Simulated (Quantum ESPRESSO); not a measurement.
Worked example: self-consistent single point of YHg₂ (P6/mmm, 3 atoms in the cell) in Quantum ESPRESSO.

Computed with PBEsol, GBRV 1.5 ultrasoft (PBESOL) pseudopotentials (plane waves; Quantum ESPRESSO).

The change in words: lattice scaled by 0.98. Reference geometry:
```
CELL_PARAMETERS angstrom
      4.80153     0.00000     0.00000
     -2.40077     4.15825     0.00000
      0.00000     0.00000     3.43464
ATOMIC_POSITIONS crystal
  Y  0.00000 0.00000 0.00000
  Hg 0.33333 0.66667 0.50000
  Hg 0.66667 0.33333 0.50000
```

Reference input (self-consistent single point, DFT, PBEsol, plane waves, GBRV 1.5 ultrasoft (PBESOL) pseudopotentials): ecutwfc = 40 Ry; ecutrho = 320 Ry; occupations = smearing; smearing = fd; degauss = 0.0099958 Ry; potentials = {Y: y_pbesol_v1.4.uspp.F.UPF, Hg: hg_pbesol_v1.uspp.F.UPF}; K_POINTS = automatic 9 9 11 0 0 0; conv_thr = 1e-11 Ry; mixing_beta = 0.7. This run's input differs from it in these lines:

```diff
@@ -31,5 +31,5 @@
 CELL_PARAMETERS bohr
-   9.07358080     0.00000000     0.00000000
-  -4.53679040     7.85795147     0.00000000
-   0.00000000     0.00000000     6.49053461
+   8.89210882     0.00000000     0.00000000
+  -4.44605441     7.70079213     0.00000000
+   0.00000000     0.00000000     6.36072365
```

Output (repeated stretches shortened):

```
     Self-consistent Calculation

     iteration #  1     ecut=    40.00 Ry     beta= 0.70

     Threshold (ethr) on eigenvalues was too large:
     Diagonalizing with lowered threshold

     total energy              =    -307.68233758 Ry
     estimated scf accuracy    <       0.26054874 Ry

     iteration #  2     ecut=    40.00 Ry     beta= 0.70

     total energy              =    -307.74365717 Ry
     estimated scf accuracy    <       0.44089246 Ry

     iteration #  3     ecut=    40.00 Ry     beta= 0.70

     total energy              =    -307.81578780 Ry
     estimated scf accuracy    <       0.00427709 Ry

   [... 7 blocks of this kind left out ...]

     iteration # 11     ecut=    40.00 Ry     beta= 0.70

     total energy              =    -307.82026774 Ry
     estimated scf accuracy    <          2.1E-10 Ry

     iteration # 12     ecut=    40.00 Ry     beta= 0.70
     End of self-consistent calculation

     the Fermi energy is    14.1434 ev

!    total energy              =    -307.82026774 Ry
     estimated scf accuracy    <          8.1E-12 Ry
     smearing contrib. (-TS)   =      -0.00739719 Ry
     internal energy E=F+TS    =    -307.81287055 Ry

     convergence has been achieved in  12 iterations

     Forces acting on atoms (cartesian axes, Ry/au):

     atom    1 type  1   force =     0.00000000    0.00000000    0.00000000
   [... zero for the other atoms too ...]

     Total force =     0.000000     Total SCF correction =     0.000000

          total   stress  (Ry/bohr**3)                   (kbar)     P=       71.26
   0.00057290  -0.00000000  -0.00000000           84.28       -0.00       -0.00
  -0.00000000   0.00057290  -0.00000000           -0.00       84.28       -0.00
  -0.00000000  -0.00000000   0.00030740           -0.00       -0.00       45.22

   JOB DONE.
```

The run converged in 12 iterations. Against the reference run the free energy rises by 33.1 meV/atom and the pressure goes from 1.02 to 7.13 GPa. The full log also holds: “c_bands:  1 eigenvalues not converged”.

The starting cell comes from a database of computed structures (which also holds hypothetical and non-ambient phases and stackings), without a prior relaxation at this level. Its lattice was rescaled by a random factor within 2.5 % of one. For this run, on top of that: lattice scaled by 0.98. Spin-orbit coupling is off. With a pressure of about 7 GPa the cell is away from its equilibrium volume at this level.

Cost on one core of a shared machine: roughly 90 s.
